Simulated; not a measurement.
(BeSe)16/(ZnS)2 zinc blende (110) superlattice on BeSe

A (110) superlattice of 16 layers of BeSe and 2 of ZnS (both in the zinc blende type), in-plane lattice that of BeSe; the cell holds Be16Se16Zn2S2.

Level of theory: PBE (plane waves to 420 eV, PAW). Spin–orbit coupling is left out; PBE gaps are too small against experiment. Its k-point mesh 7×5×1, Fermi–Dirac width 0.01 eV.

The period is 33.23 Å, the in-plane lattice vector is 3.662 Å and the strain of bulk ZnS held on this lattice, in plane and along the normal is -4.88 %, then +4.01 %. The PBE gap of the superlattice over the mesh and listed points off it is 2.66 eV.

```
CELL_PARAMETERS angstrom
      3.66152     0.00000     0.00000
      0.00000     5.17795     0.00000
      0.00000     0.00000    33.23067
ATOMIC_POSITIONS crystal
  Be 0.00000 0.99820 0.99879
  Se 0.50000 0.24363 0.00082
  Be 0.50000 0.49703 0.05504
  Se 0.00000 0.74574 0.05415
  Be 0.00000 0.99589 0.10943
  Se 0.50000 0.24579 0.10986
  Be 0.50000 0.49589 0.16484
  Se 0.00000 0.74587 0.16462
  Be 0.00000 0.99580 0.21976
  Se 0.50000 0.24577 0.21987
  Be 0.50000 0.49577 0.27493
  Se 0.00000 0.74575 0.27487
  Be 0.00000 0.99574 0.32996
  Se 0.50000 0.24571 0.33000
  Be 0.50000 0.49572 0.38507
  Se 0.00000 0.74570 0.38505
  Be 0.00000 0.99572 0.44013
  Se 0.50000 0.24570 0.44016
  Be 0.50000 0.49574 0.49524
  Se 0.00000 0.74571 0.49521
  Be 0.00000 0.99577 0.55028
  Se 0.50000 0.24575 0.55034
  Be 0.50000 0.49580 0.60545
  Se 0.00000 0.74577 0.60534
  Be 0.00000 0.99589 0.66036
  Se 0.50000 0.24587 0.66059
  Be 0.50000 0.49589 0.71578
  Se 0.00000 0.74579 0.71535
  Be 0.00000 0.99703 0.77017
  Se 0.50000 0.24574 0.77106
  Be 0.50000 0.49820 0.82642
  Se 0.00000 0.74363 0.82439
  Zn 0.00000 0.02202 0.88387
  S  0.50000 0.29397 0.88067
  Zn 0.50000 0.52202 0.94134
  S  0.00000 0.79397 0.94454
```
